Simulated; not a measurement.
Take MgS in the rock salt structure (space group Fm-3m, No. 225; a = 5.203 Å) as the base.

Structures relaxed with r2SCAN (PAW, spin-orbit coupling left out).

Base:

Simulated powder pattern, Cu Kα1, λ = 1.54056 Å (kinematic, ideal powder, no thermal factors, no anomalous dispersion; the 10 strongest lines at most, above 2 %, up to 2θ = 90°):

```csv
2θ (°),I/Imax (%),hkl
29.71,3.7,(111)
34.45,100,(200)
49.51,66,(220)
61.71,22,(222)
72.62,9.8,(400)
82.91,27,(420)
```

One thing is altered: every S is replaced by O; the structure is relaxed again.

Q: How do the reflections move or split?

A: 
Simulated powder pattern, Cu Kα1, λ = 1.54056 Å (kinematic, ideal powder, no thermal factors, no anomalous dispersion; the 10 strongest lines at most, above 2 %, up to 2θ = 90°):

```json
[
 {"2θ (°)": "37.00", "I/Imax (%)": "10", "hkl": "(111)"},
 {"2θ (°)": "42.99", "I/Imax (%)": "100", "hkl": "(200)"},
 {"2θ (°)": "62.42", "I/Imax (%)": "56", "hkl": "(220)"},
 {"2θ (°)": "74.84", "I/Imax (%)": "7.0", "hkl": "(311)"},
 {"2θ (°)": "78.79", "I/Imax (%)": "17", "hkl": "(222)"}
]
```

The indices refer to each structure's own conventional cell; one index is shown for lines that coincide.

No phonon test of stability was made.
